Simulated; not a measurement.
Start from MoS₂ (space group R3m, No. 160; a = 3.1754 Å, c = 18.5860 Å (hexagonal axes); layered, stacked along the Cartesian z axis).

Calculations: unnamed code, r2SCAN+rVV10, PAW, cutoff 500 eV, no spin-orbit coupling, earlier PAW set.

Carriers are added at fixed cell with a uniform background; the Fermi–Dirac width is that of 300 K.

One change was made to it. Results:

The gap between the host's bands shrinks by 0.04 eV (1.02 eV → 0.98 eV); the Fermi level relative to the doped band's edge (positive inside the band; to 0.05 eV) is +0.70 eV; the gap character stays indirect, T → k = (0.143, 0.476, -0.191) in the run's primitive reciprocal basis.

**Question.** Which of these changes matches the shifts?
(A) electrons 5.0×10^21 cm⁻³
(B) holes 2.0×10^21 cm⁻³
(C) electrons 3.0×10^21 cm⁻³

**Answer.** B, holes 2.0×10^21 cm⁻³. For comparison, the Fermi level from band edge in the other runs: electrons 3.0×10^21 cm⁻³ gives +0.20 eV; electrons 5.0×10^21 cm⁻³ gives +0.30 eV.

Charged cell with a jellium background: band edges are those of the host's band count, energies are not comparable with the neutral cell, and many-body gap narrowing is missing. No phonon test of stability was made.
